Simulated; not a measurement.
## (B,Al)N: Al$_{7}$BN$_{8}$

A 16-atom cell of (B,Al)N started in the wurtzite structure, site fractions B 0.125, Al 0.875, short-range order -0.14 in the first shell of the mixed sites (0 is random, a negative value favours unlike neighbours), space group Pm at the end.

The mixing enthalpy is taken against the end members in the wurtzite type (which need not be the stable form of BN), relaxed in the same cell and mesh.

Computed with PBE (plane waves to 420 eV, PAW). No spin–orbit coupling; PBE gaps are too small against experiment. Its k-point mesh 3×4×4, Fermi–Dirac width 0.01 eV.

The volume per atom is 9.99 Å³ and the Al–N bonds comes out as 1.901 Å on average, from 1.868 to 1.976 (28). The B–N bonds is 1.649 Å on average, from 1.614 to 1.672 (4), the mixing enthalpy per site of the mixed sublattice is 185 meV and the departure of the mean lattice parameter from Vegard's line comes out as under 0.15 %, inside the noise of the relaxations. The PBE gap over the mesh and listed points off it is 4.18 eV.

```yaml
crystal:
  lattice:
    - [6.14946, 0.00000, 0.00000]
    - [0.00000, 5.30202, 0.00229]
    - [0.00000, 0.00212, 4.90080]
  atoms:
    - { symbol: Al, position: [0.01003, 0.33234, 0.99817] }
    - { symbol: Al, position: [0.48997, 0.33234, 0.99817] }
    - { symbol: B, position: [0.25000, 0.83330, 0.00165] }
    - { symbol: Al, position: [0.75000, 0.83669, 0.99707] }
    - { symbol: Al, position: [0.25000, 0.15365, 0.49547] }
    - { symbol: Al, position: [0.75000, 0.17015, 0.49859] }
    - { symbol: Al, position: [0.49117, 0.67127, 0.49403] }
    - { symbol: Al, position: [0.00883, 0.67127, 0.49403] }
    - { symbol: N, position: [0.00336, 0.33343, 0.38452] }
    - { symbol: N, position: [0.49664, 0.33343, 0.38452] }
    - { symbol: N, position: [0.25000, 0.83254, 0.33103] }
    - { symbol: N, position: [0.75000, 0.83139, 0.38562] }
    - { symbol: N, position: [0.25000, 0.12400, 0.88680] }
    - { symbol: N, position: [0.75000, 0.17843, 0.88384] }
    - { symbol: N, position: [0.47076, 0.68289, 0.88725] }
    - { symbol: N, position: [0.02924, 0.68289, 0.88725] }
```
